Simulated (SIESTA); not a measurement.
A self-consistent single point of SrP2Ru2 (I4/mmm, 5 atoms in the cell) with SIESTA.

Computed with LDA PW92, numerical atomic orbitals TZP, PseudoDojo LDA standard norm-conserving potentials (rewritten from UPF to PSML) run with SIESTA.

```
Sr(PRu)2
1.0
   -2.01529     2.01529     5.69227
    2.01529    -2.01529     5.69227
    2.01529     2.01529    -5.69227
Sr P Ru
1 2 2
Direct
  0.00000   0.00000   0.00000
  0.65076   0.65076   0.00000
  0.34924   0.34924   0.00000
  0.25000   0.75000   0.50000
  0.75000   0.25000   0.50000
```

Reference input (self-consistent single point, DFT, GGA PBEsol, numerical atomic orbitals TZP, PseudoDojo PBEsol standard norm-conserving potentials (rewritten from UPF to PSML)): XC.functional = GGA; XC.authors = PBEsol; potentials = PseudoDojo PBEsol standard; PAO.BasisSize = TZP; PAO.EnergyShift = 0.005 Ry; MeshCutoff = 350 Ry; kgrid.MonkhorstPack = 7 7 7; OccupationFunction = MP; OccupationMPOrder = 0; ElectronicTemperature = 0.1 eV; MaxSCFIterations = 150; SCF.Mixer.Method = Broyden. This run's input differs from it in these lines:

```diff
@@ -1,2 +1,2 @@
-# files in the folder: Sr.psml P.psml Ru.psml (PseudoDojo PBEsol standard)
+# files in the folder: Sr.psml P.psml Ru.psml (PseudoDojo LDA standard)
 SystemName  Sr(PRu)2
@@ -26,4 +26,4 @@
 
-XC.functional                GGA
-XC.authors                   PBEsol
+XC.functional                LDA
+XC.authors                   PW92
 PAO.BasisSize                TZP
```

The program printed (abridged):

```
        iscf     Eharris(eV)        E_KS(eV)     FreeEng(eV)     dDmax    Ef(eV) dHmax(eV)
   scf:    1    -6755.140886    -6806.015258    -6806.028784  2.548533 -3.839655 13.068732
   scf:    2    -6810.689564    -6815.366496    -6815.374737  0.806369 -4.871939  3.633469
   scf:    3    -6817.075569    -6816.607028    -6816.616628  0.254457 -4.688962  1.751591
   scf:    4    -6816.823189    -6816.755408    -6816.764867  0.262778 -4.643314  0.268567
   scf:    5    -6816.747565    -6816.756104    -6816.765886  0.017346 -4.653217  0.219916
   [... 9 lines left out ...]
   scf:   15    -6816.761485    -6816.761485    -6816.771140  0.000021 -4.635992  0.000130
   scf:   16    -6816.761485    -6816.761485    -6816.771140  0.000015 -4.635990  0.000103
   scf:   17    -6816.761485    -6816.761485    -6816.771140  0.000011 -4.635988  0.000080
   scf:   18    -6816.761485    -6816.761485    -6816.771140  0.000008 -4.635987  0.000062
SCF Convergence by DM+H criterion
max |DM_out - DM_in|         :     0.0000083286
max |H_out - H_in|      (eV) :     0.0000617341
SCF cycle converged after 18 iterations

Using DM_out to compute the final energy and forces

siesta: E_KS(eV) =            -6816.7615

siesta: E_KS - E_eggbox =     -6816.7615

siesta: Atomic forces (eV/Ang):
     1    0.000000    0.000000   -0.000000
     2   -0.000277   -0.000277   -0.118833
     3    0.000278    0.000278    0.118833
     4   -0.001045    0.001045    0.000000
     5    0.001045   -0.001045    0.000000
   Tot   -0.000000   -0.000000    0.000000
   Max    0.118833
   Res    0.043395    sqrt( Sum f_i^2 / 3N )
   Max    0.118833    constrained

Stress tensor Voigt[x,y,z,yz,xz,xy] (kbar):       13.73       13.73       17.43       -0.02       -0.02        0.04
   [... lines left out ...]
siesta: FreeEng =     -6816.771140
siesta: Cell volume =         92.474200 Ang**3
siesta:         -14.96118403        -12.58106419  kBar
   [... lines left out ...]

             -0.105  -0.142  -0.105  -0.094   0.327   0.339   0.323   0.339

              0.511

mulliken: Qtot =       52.000

Mulliken Atomic Populations:
Atom #   charge [q] valence [e]  Species
     1     1.222716    8.777284  Sr
     2    -0.214996    5.214996  P
     3    -0.214996    5.214996  P
     4    -0.396362   16.396362  Ru
     5    -0.396362   16.396362  Ru
 Total     0.000000
```

The run converged in 18 iterations. Against the reference run the pressure goes from 1.50 to -1.50 GPa and the largest force goes from 0.331 to 0.119 eV/Å.

The starting cell comes from a database of computed structures (which also holds hypothetical and non-ambient phases and stackings), without a prior relaxation at this level. Spin polarisation is off. Values carry the incompleteness of an atom-centred basis.

Cost on one core of a shared machine: roughly 90 s.
